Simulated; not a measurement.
ZnS in the zinc blende type, held in plane at the (110) lattices named and relaxed along the normal at PBE; tensile side. Left out are strains over 5 %, unequal in-plane strains and gaps under 0.1 eV.

Methods: PBE (plane waves to 420 eV, PAW); HSE06 with spin-orbit coupling (plane waves to 420 eV, PAW). Geometries and values that name no level are of the first. Values not marked SOC have no spin–orbit coupling; PBE gaps are too small against experiment. HSE06 ran on meshes of its own (4×3×5); its edges and gaps are taken over the mesh and over extra points off it, mostly where PBE has its edges.

```csv
in-plane lattice of,in-plane strain (%),HSE06+SOC gap (eV)
GaP,1.160,3.08
AlP,1.190,3.07
Si +1 %,1.520,3.04
Si +2 %,2.530,withheld
Si +3 %,3.530,2.77
```

Q: Fit y = a + b x to the rows shown by least squares, with x the second column and y the third, and predict the withheld row.

A: The fit gives a = 3.231 and b = -0.130, with a root-mean-square miss of 0.005 on the rows shown. At x = 2.530 it predicts 2.90; the run gives 2.91, a miss of -0.01.
